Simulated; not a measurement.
Start of a relaxation of Ga(P,Sb) alloy cell Ga8P7Sb (zinc blende start), prepared with a machine-learned potential:

```
CELL_PARAMETERS angstrom
      0.00000     5.58175     5.58175
      5.58175     0.00000     5.58175
      5.58175     5.58175     0.00000
ATOMIC_POSITIONS crystal
  Ga 0.99094 0.99094 0.02718
  Ga 0.99094 0.99094 0.49094
  Ga 0.99699 0.50100 0.00100
  Ga 0.99094 0.52718 0.49094
  Ga 0.50100 0.99699 0.00100
  Ga 0.52718 0.99094 0.49094
  Ga 0.50100 0.50100 0.00100
  Ga 0.50100 0.50100 0.49699
  P  0.12793 0.12793 0.12207
  Sb 0.12500 0.12500 0.62500
  P  0.12793 0.62207 0.12207
  P  0.12793 0.62207 0.62793
  P  0.62207 0.12793 0.12207
  P  0.62207 0.12793 0.62793
  P  0.62500 0.62500 0.12500
  P  0.62207 0.62207 0.62793
```

Level of theory: PBE (plane waves to 420 eV, PAW). Spin–orbit coupling is left out. Its k-point mesh 4×4×4, Fermi–Dirac width 0.01 eV.

Held fixed: nothing of the cell; free forces relaxed under 0.03 eV/Å.

What does it relax into, and how much energy is released?

The energy falls by 0.098 eV, and the end has space group F-43m, which the start had and the run cannot lower.

```
CELL_PARAMETERS angstrom
      0.00000     5.59482     5.59482
      5.59482     0.00000     5.59482
      5.59482     5.59482     0.00000
ATOMIC_POSITIONS crystal
  Ga 0.99315 0.99315 0.02054
  Ga 0.99315 0.99315 0.49315
  Ga 0.99880 0.50040 0.00040
  Ga 0.99315 0.52054 0.49315
  Ga 0.50040 0.99880 0.00040
  Ga 0.52054 0.99315 0.49315
  Ga 0.50040 0.50040 0.00040
  Ga 0.50040 0.50040 0.49880
  P  0.12496 0.12496 0.12504
  Sb 0.12500 0.12500 0.62500
  P  0.12496 0.62504 0.12504
  P  0.12496 0.62504 0.62496
  P  0.62504 0.12496 0.12504
  P  0.62504 0.12496 0.62496
  P  0.62500 0.62500 0.12500
  P  0.62504 0.62504 0.62496
```
